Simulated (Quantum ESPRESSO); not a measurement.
Output of a Quantum ESPRESSO run (abridged):

```
     Message from routine setup:
     using ibrav=0 with symmetry is DISCOURAGED, use correct ibrav instead
     G-vector sticks info
     --------------------
     sticks:   dense  smooth     PW     G-vecs:    dense   smooth      PW
     Sum         475     379    121                 6855     4957     941

     bravais-lattice index     =            0
     lattice parameter (alat)  =       5.8848  a.u.
     unit-cell volume          =     144.1048 (a.u.)^3
     number of atoms/cell      =            1
     number of atomic types    =            1
     number of electrons       =         3.00
     number of Kohn-Sham states=            6
     kinetic-energy cutoff     =      40.0000  Ry
     charge density cutoff     =     200.0000  Ry
     scf convergence threshold =      1.0E-10
     mixing beta               =       0.4000
     number of iterations used =            8  plain     mixing
     Exchange-correlation= SLA  PW   PSX  PSC
                           (   1   4  10   8   0   0   0)

     crystal axes: (cart. coord. in units of alat)
               a(1) = (   0.000000   0.707107   0.707107 )
               a(2) = (   0.707107   0.000000   0.707107 )
               a(3) = (   0.707107   0.707107   0.000000 )

     reciprocal axes: (cart. coord. in units 2 pi/alat)
               b(1) = ( -0.707107  0.707107  0.707107 )
               b(2) = (  0.707107 -0.707107  0.707107 )
               b(3) = (  0.707107  0.707107 -0.707107 )

     ./li_pbesol_v1.4.uspp.F.UPF
     Pseudo is Ultrasoft, Zval =  3.0
     Using radial grid of  751 points,  5 beta functions with:
     Q(r) pseudized with 10 coefficients,  rinner =    1.150   1.150   1.150

     atomic species   valence    mass     pseudopotential
     Li                3.00     6.94000     Li( 1.00)

     48 Sym. Ops., with inversion, found

   Cartesian axes

     site n.     atom                  positions (alat units)
         1        Li     tau(   1) = (   0.0000000   0.0000000   0.0000000  )

     number of k points=    47  Gaussian smearing, width (Ry)=  0.0200
                       cart. coord. in units 2pi/alat
        k(    1) = (   0.0000000   0.0000000   0.0000000), wk =   0.0020000
        k(    2) = (   0.0707107   0.0707107  -0.0707107), wk =   0.0160000
        k(    3) = (   0.1414214   0.1414214  -0.1414214), wk =   0.0160000
   [... 44 lines left out ...]

     Dense  grid:     6855 G-vectors     FFT dimensions: (  27,  27,  27)

     Smooth grid:     4957 G-vectors     FFT dimensions: (  24,  24,  24)

     Initial potential from superposition of free atoms

     starting charge       2.5492, renormalised to       3.0000

     Self-consistent Calculation

     iteration #  1     ecut=    40.00 Ry     beta= 0.40
     Davidson diagonalization with overlap
     ethr =  1.00E-02,  avg # of iterations =  6.3

     total energy              =     -14.40201675 Ry
     estimated scf accuracy    <       0.16386178 Ry

     iteration #  2     ecut=    40.00 Ry     beta= 0.40
     Davidson diagonalization with overlap
     ethr =  5.46E-03,  avg # of iterations =  1.0

     total energy              =     -14.36536154 Ry
     estimated scf accuracy    <       0.05009465 Ry

     iteration #  3     ecut=    40.00 Ry     beta= 0.40
     Davidson diagonalization with overlap
     ethr =  1.67E-03,  avg # of iterations =  1.1

     total energy              =     -14.37017003 Ry
     estimated scf accuracy    <       0.00014743 Ry

   [... 4 blocks of this kind left out ...]

     iteration #  8     ecut=    40.00 Ry     beta= 0.40
     Davidson diagonalization with overlap
     ethr =  8.39E-10,  avg # of iterations =  1.6

     total energy              =     -14.37061476 Ry
     estimated scf accuracy    <          4.8E-10 Ry

     iteration #  9     ecut=    40.00 Ry     beta= 0.40
     Davidson diagonalization with overlap
     ethr =  1.60E-11,  avg # of iterations =  2.0

     End of self-consistent calculation

          k = 0.0000 0.0000 0.0000 (   609 PWs)   bands (ev):

   -45.2639  -2.7130  14.6836  14.6836  14.6836  18.4098

          k = 0.0707 0.0707-0.0707 (   612 PWs)   bands (ev):

   -45.2624  -2.5376  12.9540  14.3229  14.3229  17.6455

   [... 45 blocks of this kind left out ...]

     the Fermi energy is     0.7239 ev

!    total energy              =     -14.37061477 Ry
     estimated scf accuracy    <          4.7E-12 Ry
     smearing contrib. (-TS)   =      -0.00141288 Ry
     internal energy E=F+TS    =     -14.36920188 Ry

     The total energy is F=E-TS. E is the sum of the following terms:
     one-electron contribution =      -9.82527796 Ry
     hartree contribution      =       3.68250448 Ry
     xc contribution           =      -3.26824473 Ry
     ewald contribution        =      -4.95818367 Ry

     convergence has been achieved in   9 iterations

     Forces acting on atoms (cartesian axes, Ry/au):

     atom    1 type  1   force =     0.00000000    0.00000000    0.00000000

     Total force =     0.000000     Total SCF correction =     0.000000

          total   stress  (Ry/bohr**3)                   (kbar)     P=       -6.61
  -0.00004496  -0.00000000  -0.00000000           -6.61       -0.00       -0.00
  -0.00000000  -0.00004496  -0.00000000           -0.00       -6.61       -0.00
  -0.00000000  -0.00000000  -0.00004496           -0.00       -0.00       -6.61

   JOB DONE.
```

Task: Write an input that gives this output.

Result: Other spellings and defaults could give the same log, and not every line can be read from it. The input that was run (DFT, PBEsol, plane waves, GBRV 1.5 ultrasoft (PBESOL) pseudopotentials):

```fortran
&control
   calculation = 'scf',
   prefix = 'li',
   outdir = './tmp/',
   pseudo_dir = './',
   tprnfor = .true.,
   tstress = .true.,
/
&system
   ibrav = 0,
   nat = 1,
   ntyp = 1,
   ecutwfc = 40,
   ecutrho = 200,
   occupations = 'smearing',
   smearing = 'gauss',
   degauss = 0.019992,
/
&electrons
   conv_thr = 1.0d-10,
   mixing_beta = 0.4,
/
ATOMIC_SPECIES
Li     6.9400  li_pbesol_v1.4.uspp.F.UPF
CELL_PARAMETERS angstrom
   0.00000000     2.20200000     2.20200000
   2.20200000     0.00000000     2.20200000
   2.20200000     2.20200000     0.00000000
ATOMIC_POSITIONS angstrom
Li    0.00000000    0.00000000    0.00000000
K_POINTS automatic
10 10 10  0 0 0
```

The starting cell comes from a database of published, mostly measured structures (it also holds non-ambient and calculated ones), without a prior relaxation at this level.
